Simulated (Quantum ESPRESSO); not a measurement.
**Quantum ESPRESSO run on MnI2 (P-3m1, 3 atoms in the cell): self-consistent single point**

Method: PBEsol, PseudoDojo standard norm-conserving (PBESOL) pseudopotentials (plane waves; Quantum ESPRESSO).

Input:

```fortran
&control
    calculation = 'scf'
    prefix = 'scf'
    outdir = './tmp'
    pseudo_dir = './'
    tprnfor = .true.
    tstress = .true.
/
&system
    ibrav = 4
    celldm(1) = 7.86126103
    celldm(3) = 1.6394230041
    nat = 3
    ntyp = 2
    ecutwfc = 100
    occupations = 'smearing'
    smearing = 'gaussian'
    degauss = 0.0147
    nspin = 2
    starting_magnetization(1) = 0.267
/
&electrons
    conv_thr = 1.0d-9
    mixing_beta = 0.5
/
ATOMIC_SPECIES
Mn    54.9380  Mn.upf
I    126.9045  I.upf
ATOMIC_POSITIONS crystal
Mn    0.00000000    0.00000000    0.00000000
I     0.33333333    0.66666667    0.25000000
I     0.66666667    0.33333333    0.75000000
K_POINTS automatic
6 6 4  0 0 0
```

Output, abridged:

```
     G-vector sticks info
     --------------------
     sticks:   dense  smooth     PW     G-vecs:    dense   smooth      PW
     Sum        1711    1711    475                93041    93041   13885

     bravais-lattice index     =            4
     lattice parameter (alat)  =       7.8613  a.u.
     unit-cell volume          =     689.7605 (a.u.)^3
     number of atoms/cell      =            3
     number of atomic types    =            2
     number of electrons       =        29.00
     number of Kohn-Sham states=           19
     kinetic-energy cutoff     =     100.0000  Ry
     charge density cutoff     =     400.0000  Ry
     scf convergence threshold =      1.0E-09
     mixing beta               =       0.5000
     number of iterations used =            8  plain     mixing
     Exchange-correlation= PBESOL
                           (   1   4  10   8   0   0   0)

     crystal axes: (cart. coord. in units of alat)
               a(1) = (   1.000000   0.000000   0.000000 )
               a(2) = (  -0.500000   0.866025   0.000000 )
               a(3) = (   0.000000   0.000000   1.639423 )

     reciprocal axes: (cart. coord. in units 2 pi/alat)
               b(1) = (  1.000000  0.577350 -0.000000 )
               b(2) = (  0.000000  1.154701  0.000000 )
               b(3) = (  0.000000 -0.000000  0.609971 )

     ./Mn.upf
     Pseudo is Norm-conserving + core correction, Zval = 15.0
     Using radial grid of 1448 points,  6 beta functions with:

     ./I.upf
     Pseudo is Norm-conserving + core correction, Zval =  7.0
     Using radial grid of 1182 points,  8 beta functions with:

     atomic species   valence    mass     pseudopotential
     Mn               15.00    54.93800     Mn( 1.00)
     I                 7.00   126.90450     I ( 1.00)

     Starting magnetic structure
     atomic species   magnetization
     Mn              0.267
     I               0.000

     12 Sym. Ops., with inversion, found

   Cartesian axes

     site n.     atom                  positions (alat units)
         1        Mn     tau(   1) = (   0.0000000   0.0000000   0.0000000  )
         2        I      tau(   2) = (  -0.0000000   0.5773503   0.4098558  )
         3        I      tau(   3) = (   0.5000000   0.2886751   1.2295673  )

     number of k points=    24  Gaussian smearing, width (Ry)=  0.0147
                       cart. coord. in units 2pi/alat
        k(    1) = (   0.0000000   0.0000000   0.0000000), wk =   0.0069444
        k(    2) = (   0.0000000   0.0000000   0.1524927), wk =   0.0138889
        k(    3) = (   0.0000000   0.0000000  -0.3049854), wk =   0.0069444
   [... 21 lines left out ...]

     Dense  grid:    93041 G-vectors     FFT dimensions: (  54,  54,  90)

     Initial potential from superposition of free atoms

     starting charge      28.9994, renormalised to      29.0000

     Self-consistent Calculation

     iteration #  1     ecut=   100.00 Ry     beta= 0.50
     Davidson diagonalization with overlap
     ethr =  1.00E-02,  avg # of iterations =  4.7

     Threshold (ethr) on eigenvalues was too large:
     Diagonalizing with lowered threshold

     Davidson diagonalization with overlap
     ethr =  3.46E-04,  avg # of iterations =  2.5

     total energy              =    -269.40947900 Ry
     estimated scf accuracy    <       0.10118586 Ry

     total magnetization       =     4.94 Bohr mag/cell
     absolute magnetization    =     4.94 Bohr mag/cell

     iteration #  2     ecut=   100.00 Ry     beta= 0.50
     Davidson diagonalization with overlap
     ethr =  3.49E-04,  avg # of iterations =  2.8

     total energy              =    -269.43369180 Ry
     estimated scf accuracy    <       0.13169006 Ry

     total magnetization       =     5.00 Bohr mag/cell
     absolute magnetization    =     5.00 Bohr mag/cell

     iteration #  3     ecut=   100.00 Ry     beta= 0.50
     Davidson diagonalization with overlap
     ethr =  3.49E-04,  avg # of iterations =  1.9

     total energy              =    -269.45700406 Ry
     estimated scf accuracy    <       0.00785124 Ry

     total magnetization       =     5.00 Bohr mag/cell
     absolute magnetization    =     5.00 Bohr mag/cell

   [... 6 blocks of this kind left out ...]

     iteration # 10     ecut=   100.00 Ry     beta= 0.50
     Davidson diagonalization with overlap
     ethr =  1.29E-10,  avg # of iterations =  3.5

     total energy              =    -269.45885457 Ry
     estimated scf accuracy    <          1.7E-09 Ry

     total magnetization       =     5.00 Bohr mag/cell
     absolute magnetization    =     5.00 Bohr mag/cell

     iteration # 11     ecut=   100.00 Ry     beta= 0.50
     Davidson diagonalization with overlap
     ethr =  5.83E-12,  avg # of iterations =  4.2

     Magnetic moment per site  (integrated on atomic sphere of radius R)
     atom   1 (R=0.292)  charge= 13.5868  magn=  4.4944
     atom   2 (R=0.292)  charge=  4.7090  magn=  0.0977
     atom   3 (R=0.292)  charge=  4.7090  magn=  0.0977

     End of self-consistent calculation

 ------ SPIN UP ------------

          k = 0.0000 0.0000 0.0000 ( 11621 PWs)   bands (ev):

   -76.2267 -45.2403 -45.2403 -45.2313  -8.1252  -7.4061   0.1183   1.4297
     1.4297   2.1317   2.1317   2.3423   3.9484   3.9484   4.0110   4.6428
     4.6428   7.3858   8.7180

          k = 0.0000 0.0000 0.1525 ( 11669 PWs)   bands (ev):

   -76.2267 -45.2403 -45.2403 -45.2313  -8.0493  -7.5092   0.4233   1.4375
     1.4375   2.1312   2.1312   2.3468   3.3119   3.8741   3.8741   4.7253
     4.7253   8.0412   8.7904

   [... 22 blocks of this kind left out ...]

 ------ SPIN DOWN ----------

          k = 0.0000 0.0000 0.0000 ( 11621 PWs)   bands (ev):

   -71.8666 -40.6315 -40.6315 -40.6211  -7.9877  -7.3008   0.5585   3.1248
     3.1248   4.0832   4.0832   4.1345   6.2806   6.2806   6.3388   7.1298
     7.1298   8.0949   9.1009

          k = 0.0000 0.0000 0.1525 ( 11669 PWs)   bands (ev):

   -71.8666 -40.6315 -40.6315 -40.6211  -7.9123  -7.4015   0.9051   3.1645
     3.1645   3.4091   4.0161   4.0161   6.2780   6.2780   6.3584   7.1880
     7.1880   8.7733   9.2325

   [... 22 blocks of this kind left out ...]

     the Fermi energy is     5.3595 ev

!    total energy              =    -269.45885457 Ry
     estimated scf accuracy    <          3.7E-10 Ry
     smearing contrib. (-TS)   =      -0.00000007 Ry
     internal energy E=F+TS    =    -269.45885449 Ry

     The total energy is F=E-TS. E is the sum of the following terms:
     one-electron contribution =    -200.91748444 Ry
     hartree contribution      =     108.46273110 Ry
     xc contribution           =     -52.16880695 Ry
     ewald contribution        =    -124.83529420 Ry

     total magnetization       =     5.00 Bohr mag/cell
     absolute magnetization    =     5.00 Bohr mag/cell

     convergence has been achieved in  11 iterations

     Forces acting on atoms (cartesian axes, Ry/au):

     atom    1 type  1   force =     0.00000000    0.00000000    0.00000000
     atom    2 type  2   force =     0.00000000    0.00000000   -0.02033949
     atom    3 type  2   force =     0.00000000    0.00000000    0.02033949

     Total force =     0.028764     Total SCF correction =     0.000007

          total   stress  (Ry/bohr**3)                   (kbar)     P=      -24.49
  -0.00016719  -0.00000000   0.00000000          -24.59       -0.00        0.00
  -0.00000000  -0.00016719   0.00000000           -0.00      -24.59        0.00
   0.00000000   0.00000000  -0.00016507            0.00        0.00      -24.28

   JOB DONE.
```

The run converged in 11 iterations.

The starting cell comes from a database of published, mostly measured structures (it also holds non-ambient and calculated ones), without a prior relaxation at this level. With one magnetic atom in the cell only a parallel order is possible.

Cost on one core of a shared machine: roughly 3 min.
